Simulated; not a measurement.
Here is the system:

```
CELL_PARAMETERS angstrom
      3.52625     0.00000     0.00000
     -1.76312     3.05382     0.00000
      0.00000     0.00000     5.77775
ATOMIC_POSITIONS crystal
  In 0.66667 0.33333 0.50207
  In 0.33333 0.66667 0.00207
  N  0.66667 0.33333 0.87793
  N  0.33333 0.66667 0.37793
```

All values below come from PBEsol, rigid bands (plane waves, PAW, scalar-relativistic). Condition of this run: uniaxial stress zz = -2 GPa (compression positive) (the target of the relaxation). Geometry: cell and atoms relaxed with PBEsol, then loaded as said.

**Question.** Is this a good metal at this level?

**Answer.** No. No gap is resolved, and few carriers conduct, as in a semimetal or a zero-gap semiconductor. N(E_F) = 0.0091 states/eV a cell at 300 K and the Drude plasma energy along the best axis is 0.23 eV, far under that of a simple or noble metal.

The missing gap is a failure of the level: semilocal functionals such as PBEsol underestimate gaps, and wurtzite InN is in fact a narrow-gap semiconductor. Spin-orbit coupling is left out.
